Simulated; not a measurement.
```yaml
crystal:
  lattice:
    - [4.71039, 0.00000, 0.00000]
    - [0.00000, 6.65201, 0.00000]
    - [0.00000, 0.00000, 46.70700]
  atoms:
    - { symbol: Sn, position: [0.00000, 0.97074, 0.00255] }
    - { symbol: Sn, position: [0.50000, 0.21994, 0.99781] }
    - { symbol: Sn, position: [0.50000, 0.47074, 0.04780] }
    - { symbol: Sn, position: [0.00000, 0.71994, 0.05254] }
    - { symbol: Cd, position: [0.00000, 0.98944, 0.09894] }
    - { symbol: Te, position: [0.50000, 0.24801, 0.10145] }
    - { symbol: Cd, position: [0.50000, 0.51114, 0.15136] }
    - { symbol: Te, position: [0.00000, 0.75673, 0.15126] }
    - { symbol: Cd, position: [0.00000, 0.00597, 0.20141] }
    - { symbol: Te, position: [0.50000, 0.25380, 0.20070] }
    - { symbol: Cd, position: [0.50000, 0.50511, 0.25080] }
    - { symbol: Te, position: [0.00000, 0.75306, 0.25102] }
    - { symbol: Cd, position: [0.00000, 0.00516, 0.30094] }
    - { symbol: Te, position: [0.50000, 0.25309, 0.30065] }
    - { symbol: Cd, position: [0.50000, 0.50472, 0.35064] }
    - { symbol: Te, position: [0.00000, 0.75268, 0.35068] }
    - { symbol: Cd, position: [0.00000, 0.00461, 0.40058] }
    - { symbol: Te, position: [0.50000, 0.25257, 0.40046] }
    - { symbol: Cd, position: [0.50000, 0.50437, 0.45038] }
    - { symbol: Te, position: [0.00000, 0.75233, 0.45038] }
    - { symbol: Cd, position: [0.00000, 0.00429, 0.50026] }
    - { symbol: Te, position: [0.50000, 0.25226, 0.50022] }
    - { symbol: Cd, position: [0.50000, 0.50429, 0.55008] }
    - { symbol: Te, position: [0.00000, 0.75226, 0.55012] }
    - { symbol: Cd, position: [0.00000, 0.00437, 0.59997] }
    - { symbol: Te, position: [0.50000, 0.25233, 0.59996] }
    - { symbol: Cd, position: [0.50000, 0.50461, 0.64976] }
    - { symbol: Te, position: [0.00000, 0.75257, 0.64988] }
    - { symbol: Cd, position: [0.00000, 0.00472, 0.69971] }
    - { symbol: Te, position: [0.50000, 0.25268, 0.69967] }
    - { symbol: Cd, position: [0.50000, 0.50516, 0.74941] }
    - { symbol: Te, position: [0.00000, 0.75309, 0.74969] }
    - { symbol: Cd, position: [0.00000, 0.00511, 0.79955] }
    - { symbol: Te, position: [0.50000, 0.25306, 0.79933] }
    - { symbol: Cd, position: [0.50000, 0.50597, 0.84894] }
    - { symbol: Te, position: [0.00000, 0.75380, 0.84965] }
    - { symbol: Cd, position: [0.00000, 0.01114, 0.89899] }
    - { symbol: Te, position: [0.50000, 0.25673, 0.89909] }
    - { symbol: Cd, position: [0.50000, 0.48944, 0.95141] }
    - { symbol: Te, position: [0.00000, 0.74801, 0.94890] }
```

Method: PBE (plane waves to 420 eV, PAW). Scalar-relativistic, without spin–orbit coupling; with elements this heavy it can move edges by tenths of an eV. Its k-point mesh 7×5×1, Fermi–Dirac width 0.01 eV.

Task: This cell holds two materials in layers. Name them, and give its gap.

Result: A (110) superlattice of 2 layers of Sn and 18 of CdTe (both in the zinc blende type), in-plane lattice that of Sn; the cell holds Sn4Cd18Te18; the substrate's cell, relaxed on its own mesh, departs from cubic by 0.1 %.
The strain of bulk CdTe held on this lattice, in plane and along the normal is +0.66 and +0.52 %, then -0.49 % and the PBE gap of the superlattice over the mesh and listed points off it is under 0.05 eV.
